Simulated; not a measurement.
Take Pd in the fcc (Cu type) structure (space group Fm-3m, No. 225; a = 3.9453 Å; relaxed with 0.1 eV smearing) as the base. Axes: x, y, z lie along the cube axes.

The values are results of PBE (PAW, scalar-relativistic without spin-orbit coupling), earlier PAW set, not measurements.

A first run, uniaxial strain ε_xx = −2.50 %, gives secant values C11 ≈ 220 GPa and C12 ≈ 160 GPa from its stress. A second run applies isotropic strain −2.55 %.

What does linear elasticity predict for the bulk modulus −ΔP/(ΔV/V₀) in the second run, and what does the run give?

Linear elasticity: (C11 + 2 C12)/3 = 180 GPa. The run gives 210 GPa; any difference comes from nonlinear terms at these strains and numerical noise.

Stability against distortions was not tested. All final runs are without spin polarisation.
